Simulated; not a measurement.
Step 5 of a relaxation of a melt-quenched model of amorphous Si30N42 on fcc Rh (111). It is a model cell: composition and starting density were chosen by hand.

```
CELL_PARAMETERS angstrom
      8.12466     0.00000     0.00000
      0.00000     9.38155     0.00000
      0.00000     0.00000    20.15083
ATOMIC_POSITIONS crystal
  Rh 0.99188 0.16008 0.01515
  Rh 0.16303 0.40262 0.01334
  Rh 0.00327 0.65406 0.02125
  Rh 0.16577 0.91572 0.01677
  Rh 0.33323 0.16350 0.01774
  Rh 0.49601 0.41164 0.02013
  Rh 0.33179 0.66178 0.98778
  Rh 0.48878 0.91555 0.01886
  Rh 0.66059 0.16452 0.01990
  Rh 0.82751 0.41992 0.00756
  Rh 0.65776 0.66215 0.02392
  Rh 0.82773 0.91254 0.01940
  Rh 0.16208 0.08249 0.12625
  Rh 0.99870 0.32966 0.12334
  Rh 0.17123 0.57874 0.12545
  Rh 0.99819 0.83058 0.12616
  Rh 0.50074 0.08360 0.12884
  Rh 0.33233 0.33016 0.12645
  Rh 0.49667 0.57986 0.12872
  Rh 0.33233 0.82952 0.12603
  Rh 0.83251 0.08198 0.12907
  Rh 0.67153 0.33202 0.12317
  Rh 0.83394 0.57880 0.12594
  Rh 0.66358 0.82989 0.12983
  Rh 0.99793 0.99824 0.23529
  Rh 0.16506 0.24900 0.23410
  Rh 0.99877 0.49713 0.23485
  Rh 0.16694 0.74648 0.23757
  Rh 0.33517 0.99761 0.23166
  Rh 0.50572 0.25011 0.23569
  Rh 0.33185 0.49868 0.23554
  Rh 0.49805 0.74533 0.23856
  Rh 0.66257 0.00155 0.23753
  Rh 0.83421 0.24835 0.23632
  Rh 0.66816 0.49567 0.23547
  Rh 0.83388 0.74769 0.23477
  Rh 0.00235 0.17293 0.36280
  Rh 0.16522 0.41644 0.34135
  Rh 0.99752 0.66624 0.34786
  Rh 0.16667 0.91980 0.34298
  Rh 0.33726 0.16769 0.33989
  Rh 0.49513 0.41439 0.34242
  Rh 0.32118 0.65383 0.35235
  Rh 0.49778 0.91388 0.34476
  Rh 0.66632 0.16771 0.36031
  Rh 0.83190 0.41551 0.34768
  Rh 0.66856 0.65945 0.34639
  Rh 0.82465 0.91445 0.34104
  Si 0.28954 0.04171 0.64417
  Si 0.41969 0.73761 0.64758
  Si 0.92243 0.88419 0.79331
  Si 0.31472 0.97934 0.80923
  Si 0.51623 0.40121 0.79012
  Si 0.13264 0.39390 0.74412
  Si 0.45217 0.20874 0.71397
  Si 0.90307 0.05174 0.60299
  Si 0.59628 0.83196 0.89998
  Si 0.12806 0.29433 0.59243
  Si 0.80499 0.28295 0.51023
  Si 0.80864 0.75555 0.66054
  Si 0.29582 0.54940 0.53378
  Si 0.08429 0.21066 0.86011
  Si 0.52905 0.70349 0.44801
  Si 0.13717 0.70777 0.76247
  Si 0.97582 0.51069 0.60253
  Si 0.64988 0.02409 0.47101
  Si 0.46219 0.26082 0.55389
  Si 0.36079 0.27063 0.91168
  Si 0.80276 0.03096 0.88473
  Si 0.64718 0.55415 0.55790
  Si 0.64525 0.51935 0.88521
  Si 0.00851 0.83790 0.43474
  Si 0.51447 0.72471 0.76551
  Si 0.31386 0.99428 0.47105
  Si 0.82338 0.18408 0.74506
  Si 0.01835 0.81790 0.92832
  Si 0.11167 0.81157 0.57342
  Si 0.04504 0.50867 0.87990
  N  0.34900 0.60983 0.45555
  N  0.28352 0.12895 0.85975
  N  0.80869 0.03751 0.79876
  N  0.13583 0.86629 0.81460
  N  0.32638 0.69561 0.72400
  N  0.69876 0.65054 0.48859
  N  0.11738 0.62826 0.56719
  N  0.84422 0.47768 0.90370
  N  0.43527 0.17772 0.63055
  N  0.62928 0.37100 0.53771
  N  0.94077 0.76278 0.72987
  N  0.11662 0.65344 0.92701
  N  0.08206 0.40977 0.66158
  N  0.28891 0.36544 0.54618
  N  0.00784 0.26242 0.78216
  N  0.49180 0.88896 0.45015
  N  0.20065 0.08353 0.40797
  N  0.60592 0.78116 0.68888
  N  0.11711 0.11300 0.60245
  N  0.84049 0.83312 0.87372
  N  0.48177 0.85681 0.82738
  N  0.63188 0.27084 0.75156
  N  0.34031 0.04931 0.72986
  N  0.34164 0.35427 0.74767
  N  0.82550 0.12277 0.66962
  N  0.56191 0.66207 0.93114
  N  0.79428 0.58954 0.62089
  N  0.91954 0.86492 0.60398
  N  0.45498 0.61121 0.58715
  N  0.96200 0.36591 0.54879
  N  0.51659 0.37012 0.87682
  N  0.14575 0.88694 0.49681
  N  0.59789 0.57217 0.80122
  N  0.94983 0.13564 0.91452
  N  0.46064 0.11358 0.50188
  N  0.09810 0.54313 0.79705
  N  0.29116 0.86907 0.61564
  N  0.79068 0.10408 0.53069
  N  0.63971 0.99826 0.93781
  N  0.81723 0.91582 0.43867
  N  0.82559 0.27254 0.41937
  N  0.16457 0.36160 0.90396
```

Method: PBE, scalar-relativistic without spin-orbit coupling (plane waves to 420 eV, PAW). Sampling: a 2×2×1 Γ-centred mesh; Fermi-Dirac width 0.1 eV; no spin polarisation.

### Question
List the forces that the calculation returns.

### Answer

```csv
atom,Fx,Fy,Fz
Rh1,0.01,0.00,-0.04
Rh2,0.00,-0.01,0.00
Rh3,-0.02,0.01,-0.01
Rh4,-0.05,-0.03,0.01
Rh5,0.00,0.00,-0.01
Rh6,-0.02,-0.01,-0.01
Rh7,-0.03,-0.03,0.02
Rh8,-0.01,0.01,0.09
Rh9,0.00,-0.02,-0.07
Rh10,0.02,0.00,-0.05
Rh11,0.02,0.01,0.05
Rh12,-0.08,0.00,0.04
Rh13,-0.02,0.04,-0.04
Rh14,-0.01,-0.02,-0.01
Rh15,0.00,0.02,-0.01
Rh16,0.01,0.00,0.00
Rh17,0.03,0.01,0.01
Rh18,0.00,-0.01,0.02
Rh19,0.00,0.00,-0.01
Rh20,-0.02,0.03,0.01
Rh21,0.00,0.00,0.03
Rh22,0.01,-0.01,-0.06
Rh23,-0.01,-0.01,0.02
Rh24,0.01,-0.01,0.01
Rh25,0.00,0.02,0.01
Rh26,0.03,0.01,0.01
Rh27,0.02,0.01,0.00
Rh28,0.01,-0.04,0.04
Rh29,0.02,0.00,-0.01
Rh30,-0.03,0.00,-0.03
Rh31,0.00,-0.03,-0.04
Rh32,0.01,0.02,-0.01
Rh33,0.00,-0.01,0.02
Rh34,0.00,-0.03,-0.05
Rh35,-0.01,0.02,0.04
Rh36,0.01,0.03,-0.03
Rh37,0.01,-0.02,0.06
Rh38,-0.01,-0.01,0.04
Rh39,0.01,0.01,0.00
Rh40,0.02,-0.01,-0.02
Rh41,-0.04,0.01,0.02
Rh42,0.01,-0.04,0.02
Rh43,-0.05,0.03,0.04
Rh44,-0.02,0.00,-0.01
Rh45,0.01,-0.03,0.02
Rh46,0.00,0.01,0.00
Rh47,0.02,-0.02,0.03
Rh48,-0.02,0.00,-0.06
Si49,-0.06,-0.01,-0.04
Si50,-0.03,0.01,-0.06
Si51,-0.04,-0.03,0.04
Si52,-0.02,-0.04,-0.03
Si53,0.05,0.02,0.09
Si54,-0.02,-0.01,0.04
Si55,0.01,-0.03,-0.02
Si56,-0.02,0.07,0.01
Si57,0.09,-0.06,-0.28
Si58,-0.08,0.06,-0.04
Si59,-0.05,-0.01,-0.09
Si60,0.02,-0.05,-0.02
Si61,0.00,0.03,-0.01
Si62,0.15,0.03,-0.06
Si63,0.07,-0.02,-0.03
Si64,0.00,-0.06,-0.10
Si65,0.04,-0.01,-0.03
Si66,0.26,0.01,-0.04
Si67,0.01,0.01,-0.04
Si68,0.13,0.01,0.18
Si69,-0.04,0.04,0.09
Si70,0.03,0.07,-0.10
Si71,0.07,0.06,0.17
Si72,-0.02,-0.05,0.00
Si73,0.05,0.00,0.00
Si74,0.02,-0.03,-0.06
Si75,0.03,0.04,-0.01
Si76,0.05,0.11,-0.03
Si77,0.02,-0.01,-0.04
Si78,0.11,0.06,0.07
N79,-0.04,-0.04,-0.04
N80,-0.10,-0.05,0.01
N81,0.05,0.04,0.01
N82,-0.02,0.09,0.04
N83,-0.02,0.01,0.06
N84,-0.07,-0.04,0.01
N85,-0.04,0.01,0.05
N86,-0.05,-0.07,0.01
N87,0.01,-0.01,-0.03
N88,0.00,-0.05,0.12
N89,0.00,0.04,0.00
N90,0.02,-0.06,0.01
N91,0.00,-0.03,-0.03
N92,0.02,-0.03,0.04
N93,-0.04,-0.02,-0.01
N94,-0.08,0.01,0.01
N95,-0.03,0.05,-0.02
N96,-0.02,0.00,0.05
N97,0.06,0.00,0.05
N98,-0.09,-0.05,-0.07
N99,0.01,0.06,0.04
N100,-0.02,-0.02,0.02
N101,0.01,0.02,0.01
N102,-0.01,0.03,0.00
N103,-0.02,-0.10,0.00
N104,-0.04,0.13,-0.01
N105,-0.02,0.00,0.02
N106,-0.01,-0.02,-0.02
N107,0.02,-0.02,0.04
N108,0.04,0.00,0.04
N109,-0.04,-0.03,-0.12
N110,0.05,0.08,0.06
N111,-0.07,-0.01,-0.11
N112,-0.04,0.03,0.00
N113,-0.06,0.00,0.02
N114,-0.02,-0.01,-0.02
N115,0.04,-0.01,0.04
N116,0.00,0.00,0.01
N117,0.06,-0.08,0.11
N118,-0.07,0.00,0.05
N119,0.02,0.05,0.02
N120,-0.09,-0.01,-0.14
```
(forces in eV/Å)
